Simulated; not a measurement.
A structure of SiC/AlN (001) superlattice on AlN, mixed-cation interfaces in a 1x2 pattern (AlN held in this type, which need not be the stable form) off equilibrium:

```
CELL_PARAMETERS angstrom
      3.11347     0.00000     0.00000
      0.00000     6.22693     0.00000
      0.00000     0.00000    26.31640
ATOMIC_POSITIONS crystal
  Al 0.00000 0.00000 0.00000
  Si 0.00000 0.50000 0.00000
  C  0.50000 0.00000 0.04150
  C  0.50000 0.50000 0.04150
  Si 0.50000 0.25000 0.08301
  Si 0.50000 0.75000 0.08301
  C  0.00000 0.25000 0.12452
  C  0.00000 0.75000 0.12452
  Si 0.00000 0.00000 0.16602
  Si 0.00000 0.50000 0.16602
  C  0.50000 0.00000 0.20753
  C  0.50000 0.50000 0.20753
  Si 0.50000 0.25000 0.24903
  Si 0.50000 0.75000 0.24903
  C  0.00000 0.25000 0.29054
  C  0.00000 0.75000 0.29054
  Si 0.00000 0.00000 0.33204
  Si 0.00000 0.50000 0.33204
  C  0.50000 0.00000 0.37355
  C  0.50000 0.50000 0.37355
  Si 0.50000 0.25000 0.41505
  Si 0.50000 0.75000 0.41505
  C  0.00000 0.25000 0.45656
  C  0.00000 0.75000 0.45656
  Al 0.00000 0.00000 0.49806
  Si 0.00000 0.50000 0.49806
  N  0.50000 0.00000 0.53989
  N  0.50000 0.50000 0.53989
  Al 0.50000 0.25000 0.58172
  Al 0.50000 0.75000 0.58172
  N  0.00000 0.25000 0.62355
  N  0.00000 0.75000 0.62355
  Al 0.00000 0.00000 0.66537
  Al 0.00000 0.50000 0.66537
  N  0.50000 0.00000 0.70720
  N  0.50000 0.50000 0.70720
  Al 0.50000 0.25000 0.74903
  Al 0.50000 0.75000 0.74903
  N  0.00000 0.25000 0.79086
  N  0.00000 0.75000 0.79086
  Al 0.00000 0.00000 0.83269
  Al 0.00000 0.50000 0.83269
  N  0.50000 0.00000 0.87452
  N  0.50000 0.50000 0.87452
  Al 0.50000 0.25000 0.91634
  Al 0.50000 0.75000 0.91634
  N  0.00000 0.25000 0.95817
  N  0.00000 0.75000 0.95817
```

Computed with PBE (plane waves to 420 eV, PAW). No spin–orbit coupling. Its k-point mesh 8×4×1, Fermi–Dirac width 0.01 eV.

Q: What forces act on the atoms (eV/Å, in the order given), and what is the pressure?

A: 
```
atom     Fx      Fy      Fz
----  -----  ------  ------
Al1   0.000   0.000   0.825
Si2   0.000   0.000  -0.403
C3    0.000   0.000   1.239
C4    0.000   0.000  -1.240
Si5   0.000  -1.460  -0.180
Si6   0.000   1.460  -0.180
C7    0.000   0.485   0.075
C8    0.000  -0.485   0.075
Si9   0.000   0.000  -0.107
Si10  0.000   0.000   0.077
C11   0.000   0.000  -0.056
C12   0.000   0.000   0.092
Si13  0.000   0.048  -0.020
Si14  0.000  -0.048  -0.020
C15   0.000  -0.055   0.022
C16   0.000   0.055   0.022
Si17  0.000   0.000  -0.105
Si18  0.000   0.000   0.056
C19   0.000   0.000   0.156
C20   0.000   0.000  -0.216
Si21  0.000   0.308   0.184
Si22  0.000  -0.308   0.184
C23   0.000   1.770   0.064
C24   0.000  -1.770   0.064
Al25  0.000   0.000   0.907
Si26  0.000   0.000  -1.715
N27   0.000   0.000   1.182
N28   0.000   0.000  -0.697
Al29  0.000  -1.125  -0.068
Al30  0.000   1.125  -0.068
N31   0.000   0.349   0.011
N32   0.000  -0.349   0.011
Al33  0.000   0.000  -0.104
Al34  0.000   0.000   0.047
N35   0.000   0.000  -0.004
N36   0.000   0.000   0.060
Al37  0.000   0.019  -0.028
Al38  0.000  -0.019  -0.028
N39   0.000  -0.033   0.029
N40   0.000   0.033   0.029
Al41  0.000   0.000  -0.088
Al42  0.000   0.000   0.025
N43   0.000   0.000   0.173
N44   0.000   0.000  -0.072
Al45  0.000   0.158   0.047
Al46  0.000  -0.158   0.047
N47   0.000   1.856  -0.152
N48   0.000  -1.856  -0.152
```

Pressure: -0.58 GPa.
